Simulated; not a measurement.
ZnTe under load (space group Imm2), PBEsol with spin-orbit coupling, rigid bands run with an electronic-structure code. Condition of this run: uniaxial stress along [110] of -1 GPa (compression positive) (the target of the relaxation). Band gap 0.89 eV, N_c = 5.60e17 cm⁻³ and N_v = 6.07e18 cm⁻³ at 300 K, conductivity masses along x (a = (0.02, 3.06, 3.01) Å; b = (3.06, 0.02, 3.01) Å; c = (3.08, 3.08, 0.00) Å) of 0.0853 mₑ (electrons) and 0.407 mₑ (holes). Take k_BT = 0.02585 eV.

What built-in voltage has an abrupt junction with N_A = 1e17 and N_D = 1e17 cm⁻³, all dopants ionised?

V_bi = E_g/e − (k_BT/e) ln(N_c N_v/(N_A N_D)) = 0.89 − 0.02585 × 5.83 = 0.74 V, for the computed gap.

What thermal injection velocity √(2k_BT/πm) limits a ballistic channel along the direction named?

1.84e7 cm/s for electrons and 8.43e6 cm/s for holes, a ratio of √(m_h/m_e) = 2.18, for dilute carriers.

Find the intrinsic carrier density and the intrinsic Fermi level.

n_i = √(N_c N_v) exp(−E_g/2k_BT) = 1.84e18 × exp(−17.21) = 6.2e10 cm⁻³. The level lies (k_BT/2) ln(N_v/N_c) = 31 meV from mid-gap (positive towards the conduction band). Each 0.1 eV added to the gap lowers n_i by a factor of 6.9.

Rigid bands with the computed gap; masses take one relaxation time for all states.
